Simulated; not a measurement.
**VN in the rock salt structure (space group Fm-3m, No. 225; weakly magnetic (sensitive to the mesh))**

```
VN
1.0
    0.00000     2.05144     2.05144
    2.05144     0.00000     2.05144
    2.05144     2.05144     0.00000
N V
1 1
Direct
  0.00000   0.00000   0.00000
  0.50000   0.50000   0.50000
```

The values are results of r2SCAN, no spin-orbit coupling, not measurements. k-mesh 19×19×19 (Γ-centred); smearing 0.05 eV (Fermi–Dirac).

The volume per atom comes out as 8.63 Å³ and the density is 6.25 g/cm³. The band gap comes out as zero and the magnetic state is weakly magnetic (sensitive to the mesh). The total energy is -1652.091 eV/atom (σ→0; compares only within this code and set-up).

The magnetic state is the one reached from the starting moments; the real material's order can differ, and small cells can't hold many antiferromagnetic ones. Stability against distortions was not tested. Starting moments died away, wholly or in part, for the base; another magnetic solution may exist.
